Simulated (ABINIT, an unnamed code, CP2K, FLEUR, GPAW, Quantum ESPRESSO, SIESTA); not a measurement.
**One structure in several programs: SiO₂ (P4_2/mnm, 6 atoms in the cell)**

Self-consistent single point, at a second geometry (lattice scaled by 0.98). First geometry:

```yaml
crystal:
  lattice:
    - [4.29286, 0.00000, 0.00000]
    - [0.00000, 4.29286, 0.00000]
    - [0.00000, 0.00000, 2.73147]
  atoms:
    - { symbol: Si, position: [0.50000, 0.50000, 0.50000] }
    - { symbol: Si, position: [0.00000, 0.00000, 0.00000] }
    - { symbol: O, position: [0.69316, 0.69316, 0.00000] }
    - { symbol: O, position: [0.30684, 0.30684, 0.00000] }
    - { symbol: O, position: [0.80684, 0.19316, 0.50000] }
    - { symbol: O, position: [0.19316, 0.80684, 0.50000] }
```

Shared settings, as the unnamed code writes them: kpoints.mp_grid.grid = 8 8 12; scf.occupations.method = fixed. Potentials and cutoffs stand in the table.

```tsv
code	model	ΔF from the first geometry (meV/atom)	pressure (GPa)	largest force (eV/Å)	gap on the mesh (eV)	cutoff
Quantum ESPRESSO	PBE, GBRV 1.5 ultrasoft (PBE) pseudopotentials	-9.2	6.03	0.129	5.409	40 Ry
FLEUR	PBE, all-electron FLAPW (FLEUR), scalar-relativistic valence	-2.0	–	–	5.342	Kmax 4.1 1/bohr
SIESTA	GGA PBE, numerical atomic orbitals DZP, PseudoDojo PBE standard norm-conserving potentials (rewritten from UPF to PSML)	-2.2	8.34	0.200	5.275	grid 400 Ry
ABINIT	PBE, norm-conserving pseudopotentials (PseudoDojo nc-sr-05 PBE standard)	-13.3	4.59	0.102	5.404	84 Ry
CP2K	PBE, GPW, DZVP-MOLOPT-SR-GTH basis, GTH-PBE potentials (GTH_POTENTIALS)	-8.4	6.04	0.055	5.276	grid 450 Ry
GPAW	PBE, GPAW PAW datasets PBE (gpaw-data 1.0.1)	1.1	–	0.227	5.397	900 eV
unnamed code	PBE, default PAW files	-10.4	4.64	0.119	5.356	420 eV
```

For the unnamed code (by 1.0 GPa) the energy change implies a higher mean pressure, against the two pressures, than for the other programs: a sign of finite-basis (Pulay) stress.

A dash marks a value that a program does not give, or that is left out as unsure.

Gaps are read on the mesh.

The spread over the programs that give each value: ΔF from the first geometry within 14.4 meV/atom; pressure within 3.75 GPa; largest force within 0.172 eV/Å; gap on the mesh within 0.134 eV.

SIESTA and CP2K use small atom-centred bases, whose incompleteness enters pressures, forces and empty levels differently from a plane-wave cutoff. FLEUR treats all electrons, but the usual bases taken here (sphere radii, linearisation, local orbitals, empty states) were not tested for convergence, so the values are no reference for the others. The unnamed code's pressure is given at a fixed set of plane waves, as the other plane-wave codes print theirs; with its correction for the finite basis it is 5.69 GPa (the shift of 1.04 GPa shows how far the cutoff is from converged). The pressure of GPAW is left out: its cutoff lies under the one at which its stress was checked. In the pressure, Quantum ESPRESSO (by 1.39), SIESTA (by 3.69) and CP2K (by 1.39) lie more than 1 GPa from the median of the plane-wave programs. In the gap, SIESTA (by 0.125) and CP2K (by 0.125) lie more than 0.12 eV from the median of the plane-wave programs. In the force vectors, CP2K (by 0.179) and GPAW (by 0.103) lie more than 0.08 eV/Å from the median of the plane-wave programs.

The starting cell comes from a database of computed structures (which also holds hypothetical and non-ambient phases and stackings), without a prior relaxation at this level. Its lattice was rescaled by a random factor within 2.5 % of one. For this run, on top of that: lattice scaled by 0.98.

Keys are those of the unnamed code.
